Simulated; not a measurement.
## β-phase GaSe (model structure)

All values below come from r²SCAN (PAW).

Cell: relaxed at this level.

```yaml
interlayer_binding_energy: 3.4 meV/Å²
layer_repeat_distance: 8.347 Å
gap_between_the_layers: 3.602 Å
```

Note: the cell has widely spaced layers and the level no dispersion term, so their spacing and the moduli can rest on weak binding.

It cost roughly 7 core-minutes of CPU time.

A model structure was made by putting elements into a prototype or built by hand; here it ended with the formula and space group of a phase in our tables.

The program is a first-principles code.
